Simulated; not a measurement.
Take a hypothetical trigonal polymorph of Mn$_{3}$N$_{2}$ (space group P-3m1, No. 164; ferrimagnetic) as the base. The known compound is tetragonal.

```
CELL_PARAMETERS angstrom
      2.83504     0.00000     0.00000
     -1.41752     2.45521     0.00000
      0.00000     0.00000     6.33204
ATOMIC_POSITIONS crystal
  Mn 0.66667 0.33333 0.33886
  Mn 0.33333 0.66667 0.66114
  Mn 0.00000 0.00000 0.00000
  N  0.66667 0.33333 0.80541
  N  0.33333 0.66667 0.19459
```

All numbers come from DFT with PBEsol, PAW potentials and a 420 eV plane-wave cutoff, scalar-relativistic without spin-orbit coupling.

For the base:

The shortest interatomic distance comes out as 1.874 Å. The largest site moment comes out as 2.22 μB and the magnetic state is ferrimagnetic.

The change: the run starts spin-polarised, with the Mn moments reversed from one base cell to the next along c, in a 10-atom cell (cell doubled with q = (0, 0, 1/2) in the reciprocal basis of the base), and the cell is relaxed again.

Starting cell:

```
CELL_PARAMETERS angstrom
     -1.41752    -2.45521     0.00000
     -1.41752     2.45521     0.00000
      0.00000     0.00000   -12.66408
ATOMIC_POSITIONS crystal
  Mn 0.33333 0.66667 0.83057
  Mn 0.33333 0.66667 0.33057
  Mn 0.66667 0.33333 0.66943
  Mn 0.66667 0.33333 0.16943
  Mn 0.00000 0.00000 0.00000
  Mn 0.00000 0.00000 0.50000
  N  0.33333 0.66667 0.59730
  N  0.33333 0.66667 0.09730
  N  0.66667 0.33333 0.90270
  N  0.66667 0.33333 0.40270
```

Question: How does this affect the shortest interatomic distance, energy relative to the base, largest site moment and magnetic state?

Answer: The shortest interatomic distance rises by 0.040 Å (1.874 Å → 1.914 Å); the energy shrinks by 0.01 eV/atom (equivalent k-meshes: 19×19×8 for the base, 19×19×4 for the doubled cell); the largest site moment falls by 0.07 μB, from 2.22 μB to 2.15 μB; the magnetic state becomes antiferromagnetic (moments cancel) (base: ferrimagnetic).

The magnetic state is the one reached from the starting moments; the real material's order can differ, and small cells can't hold many antiferromagnetic ones. Whether these cells are dynamically stable was not tested. Both runs started spin-polarised and did not keep their seeded moments: the base ended ferrimagnetic and the 10-atom cell antiferromagnetic. The base started in C2/m and relaxed to P-3m1 at this level.
